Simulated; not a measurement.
Levels about the gap of amorphous Si$_{32}$O$_{32}$ (64 atoms in a cell of 1081 Å³, 2.17 g/cm³; zone centre alone, so wide bands show as single levels with stretches between that a denser mesh fills), at the geometry that PBE relaxed, where it gives -0.3 GPa on a denser mesh. Exact exchange is cut at the faces of this small cell, which leaves a finite-size error. The participation number counts the atoms over which a state spreads; weights are charges in smoothed Voronoi cells. The levels come from a single point, so bond lengths are those of that geometry. Method of the levels: HSE06, scalar-relativistic without spin-orbit coupling. Sampling: the zone centre alone; Fermi-Dirac width 0.01 eV; collinear spin, started from moments on atoms (at the end a net moment of 0.0 μB, with unpaired spins of both signs, a broken-symmetry state; no other order was tried). The usual formal charges leave 64 electrons over, so the level spacing at the Fermi energy parts defect or band states and needn't be the band gap. With spare charge at the zone centre alone, a hybrid can open a spacing that a denser mesh would close.

A CHGNet melt-quench gave the starting glass, which DFT then relaxed. O atoms were pushed apart under 1.9 Å during the dynamics, to hinder bonds among them. The hot cell started wider than the set density and was brought back towards it in steps. It is the lowest in DFT energy of 2 quenches. It is a model cell: composition and starting density were chosen by hand, and all elements were melted together. No dispersion term was used. Its density started from a set value of 2.17 and ended at 2.17 g/cm³. Cooling (nominally 290 K/ps over its main leg) ran many orders faster than in experiment, which tends to leave more defects and strain. One small periodic cell is one sample of the glass; other quenches scatter about these values. The volume was held where the preparation left it and the shape relaxed, at a PBE pressure of -0.3 GPa (tension). On a 2×2×2 Γ-centred mesh force components of up to 0.28 eV/Å stay, since the relaxation ran on the zone centre alone.

```csv
"E - E(highest filled), eV",filling,spin,participation number,largest on,weight Si,weight O
-0.97,filled,dn,16.7,"Si, 4 neighbours",0.81,0.19
-0.75,filled,up,5.1,"Si, 2 neighbours",0.77,0.23
-0.63,filled,dn,7.8,"Si, 3 neighbours",0.76,0.24
-0.32,filled,up,17.1,"Si, 3 neighbours",0.84,0.16
-0.25,filled,dn,20.7,"Si, 3 neighbours",0.83,0.17
-0.02,filled,dn,10.3,"Si, 2 neighbours",0.85,0.15
0.00,filled,up,10.6,"Si, 2 neighbours",0.85,0.15
1.09,empty,dn,16.9,"Si, 3 neighbours",0.83,0.17
1.14,empty,up,13.8,"Si, 3 neighbours",0.83,0.17
1.42,empty,dn,9.3,"Si, 2 neighbours",0.82,0.18
1.62,empty,up,6.0,"Si, 3 neighbours",0.80,0.20
1.90,empty,up,15.3,"Si, 4 neighbours",0.85,0.15
1.94,empty,dn,15.9,"Si, 4 neighbours",0.85,0.15
2.39,empty,up,12.1,"Si, 4 neighbours",0.88,0.12
```

Most localised among these is the filled level at -0.75 eV, on a Si atom, which has 2 neighbours (O 1.68 Å, Si 2.39 Å).
